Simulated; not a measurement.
**A short convergence ladder for In₂Se₃ (P1, 5 atoms in the cell)**

```yaml
crystal:
  lattice:
    - [3.96348, 0.00000, 0.00000]
    - [1.98014, 3.43370, 0.00000]
    - [0.01639, 0.02825, 9.83448]
  atoms:
    - { symbol: In, position: [0.33315, 0.33413, 0.81545] }
    - { symbol: In, position: [0.66685, 0.66583, 0.18963] }
    - { symbol: Se, position: [0.00000, 0.00000, 0.00000] }
    - { symbol: Se, position: [0.33344, 0.33118, 0.32365] }
    - { symbol: Se, position: [0.66656, 0.66882, 0.67635] }
```

Base method: PBEsol, default PAW files made with PBE (plane waves).

Base settings: basis.ecutwfc = 420 eV; kpoints.mp_grid.grid = 6 6 2; hamiltonian.xc = pbesol; hamiltonian.pseudopotentials = {kind: paw} (the program's default PAW files); scf.occupations.method = gaussian; scf.occupations.width = 0.2 eV.

**The width of Gaussian smearing**

The mesh stays at the base's, so the ladder's end is converged at best in this setting alone.

Only quantities that move along the ladder and can be compared are tabulated.

| scf.occupations.width | free energy less the last step's (meV/atom) | pressure (GPa) | largest difference of a force vector from the last step's (eV/Å) |
|---|---|---|---|
| 1 eV | -54.63 | -0.12 | 0.333 |
| 0.5 eV | -10.90 | -0.56 | 0.141 |
| 0.1 eV | -0.42 | -0.61 | 0.027 |
| 0.02 eV | 0.00 | -0.60 | 0.000 |

Widest scf.occupations.width that holds the forces within 0.02 eV/Å: not settled: the last two steps still differ by 0.027 eV/Å, over half the tolerance, so the ladder does not show it.

Widest scf.occupations.width that holds the free energy within 1 meV/atom of the last step, with all finer ones: 0.1 eV; the step before is off by 11 meV/atom.

Widest scf.occupations.width that holds the pressure within 0.05 GPa of the last step, with all finer ones: 0.5 eV; the step before is off by 0.48 GPa.

On the base run: the starting cell comes from a database of computed structures (which also holds hypothetical and non-ambient phases and stackings), without a prior relaxation at this level. Its lattice was rescaled by up to half a per cent. One atom was moved a little off its site on purpose. The program's pressure includes its estimate of the finite-basis (Pulay) stress. A gap is left out here, as mesh or smearing make it unsure.

Keys are those of the program.
